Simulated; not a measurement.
Starting structure for the (111)A surface of zinc-blende InAs, In-terminated, SH on every top atom (bottom of the slab: 3 H on 4 bottom sites).

```yaml
crystal:
  lattice:
    - [8.74788, 0.00000, 0.00000]
    - [-4.37394, 7.57589, 0.00000]
    - [0.00000, 0.00000, 32.00000]
  atoms:
    - { symbol: As, position: [0.00000, 0.00000, 0.29974] }
    - { symbol: As, position: [0.50000, 0.00000, 0.29974] }
    - { symbol: As, position: [0.00000, 0.50000, 0.29974] }
    - { symbol: As, position: [0.50000, 0.50000, 0.29974] }
    - { symbol: In, position: [0.33333, 0.16667, 0.32764] }
    - { symbol: In, position: [0.83333, 0.16667, 0.32764] }
    - { symbol: In, position: [0.33333, 0.66667, 0.32764] }
    - { symbol: In, position: [0.83333, 0.66667, 0.32764] }
    - { symbol: As, position: [0.33333, 0.16667, 0.41134] }
    - { symbol: As, position: [0.83333, 0.16667, 0.41134] }
    - { symbol: As, position: [0.33333, 0.66667, 0.41134] }
    - { symbol: As, position: [0.83333, 0.66667, 0.41134] }
    - { symbol: In, position: [0.16667, 0.33333, 0.43924] }
    - { symbol: In, position: [0.66667, 0.33333, 0.43924] }
    - { symbol: In, position: [0.16667, 0.83333, 0.43924] }
    - { symbol: In, position: [0.66667, 0.83333, 0.43924] }
    - { symbol: As, position: [0.16667, 0.33333, 0.52294] }
    - { symbol: As, position: [0.66667, 0.33333, 0.52294] }
    - { symbol: As, position: [0.16667, 0.83333, 0.52294] }
    - { symbol: As, position: [0.66667, 0.83333, 0.52294] }
    - { symbol: In, position: [0.00000, 0.00000, 0.55085] }
    - { symbol: In, position: [0.50000, 0.00000, 0.55085] }
    - { symbol: In, position: [0.00000, 0.50000, 0.55085] }
    - { symbol: In, position: [0.50000, 0.50000, 0.55085] }
    - { symbol: As, position: [0.00000, 0.00000, 0.63455] }
    - { symbol: As, position: [0.50000, 0.00000, 0.63455] }
    - { symbol: As, position: [0.00000, 0.50000, 0.63455] }
    - { symbol: As, position: [0.50000, 0.50000, 0.63455] }
    - { symbol: In, position: [0.33333, 0.16667, 0.66245] }
    - { symbol: In, position: [0.83333, 0.16667, 0.66245] }
    - { symbol: In, position: [0.33333, 0.66667, 0.66245] }
    - { symbol: In, position: [0.83333, 0.66667, 0.66245] }
    - { symbol: H, position: [0.00000, 0.00000, 0.25099] }
    - { symbol: H, position: [0.50000, 0.00000, 0.25099] }
    - { symbol: H, position: [0.00000, 0.50000, 0.25099] }
    - { symbol: S, position: [0.33333, 0.16667, 0.73964] }
    - { symbol: H, position: [0.48194, 0.16667, 0.74901] }
    - { symbol: S, position: [0.83333, 0.16667, 0.73964] }
    - { symbol: H, position: [0.98194, 0.16667, 0.74901] }
    - { symbol: S, position: [0.33333, 0.66667, 0.73964] }
    - { symbol: H, position: [0.48194, 0.66667, 0.74901] }
    - { symbol: S, position: [0.83333, 0.66667, 0.73964] }
    - { symbol: H, position: [0.98194, 0.66667, 0.74901] }
```

Method: PBE (plane waves to 420 eV, PAW).

Set-up: 43 atoms, 15.9 Å thick at the start with caps and adatoms; mesh 3x3x1; 0.025 eV smearing; dipole correction on; 8 atoms held, the rest relaxed; no symmetry held; spin-polarised, no spin-orbit, no U. Held atoms (counted from 1): 9, 10, 11, 12, 13, 14, 15, 16.

**Question.** Which atoms move most when this structure relaxes, how far, and what energy is gained?

**Answer.** the energy falls by 0.85 eV. The run ends with a moment of 0.0 μB a cell, a value that depends on the mesh. It is one candidate, not shown to be the stable structure of the face. Moves over a fifth of the largest (Å, atoms counted from 1):

```tsv
atom	Δx	Δy	Δz
H43	-0.74	1.12	-0.13
H39	-0.73	1.12	-0.13
As4	0.00	0.00	-0.41
```

Path of the relaxation:

| step | E − E_final (eV) |
|---|---|
| 1 | 0.854 |
| 4 | 0.131 |
| 7 | 0.087 |
| 10 | 0.035 |
| 14 | 0.026 |
| 18 | 0.009 |
| 20 | 0.004 |
| 23 | 0.000 |
